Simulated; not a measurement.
# Step by step: formation energy of Na3BF6 (P2₁/c) from the elements

This concerns the formation energy of Na3BF6 (P2₁/c) from the elements. Reaction: B (R-3m) + 3 Na (bcc) + 3 F2 (gas) → Na3BF6 (P2₁/c). The sign is products less reactants. The value is per atom of the solid.

Na3BF6 (P2₁/c), 20 atoms in the cell; this is a structure built by hand that this text hasn't matched to a measured one. Conventional cell: a = 5.3077 Å, b = 5.4572 Å, c = 9.2248 Å, α = 90.00°, β = 124.90°, γ = 90.00°.

Setting: static, neutral cells (PAW) whose structures rest at the PBE level. The program runs with its default PAW set. Other levels take these structures. The lattices are those relaxed with PBE, so at other levels the solids can be strained. Larger cells are relaxed from a start prepared with the learned potential CHGNet, on a coarser mesh till forces fall under 0.03 eV/Å, which some starts already meet. A dispersion term (D3(BJ), or D4 for r2SCAN) was computed beside these levels and is taken off wherever the name lacks it.

Total energies of the cells in eV, at zero smearing width. They compare only within one column; the weights balance every element.

```csv
cell,atoms,weight,r2SCAN
Na3BF6 (P2₁/c),20,+6,-18982.64265
B (R-3m),12,−1,-1878.64446
Na (bcc),1,−36,-1488.61466
F2 (gas),2,−36,-1613.70518
```

r2SCAN: 6 × (-18982.64265) − (-1878.64446) − 36 × (-1488.61466) − 36 × (-1613.70518) = -333.697 eV; dividing by 120 atoms gives -2.78 eV/atom.

What follows from the r2SCAN value: A formula unit of Na3BF6 has 10 atoms, so it forms with -2.7808 × 10 = -27.808 eV, or -2683.1 kJ/mol at 96.485 kJ/mol per eV.
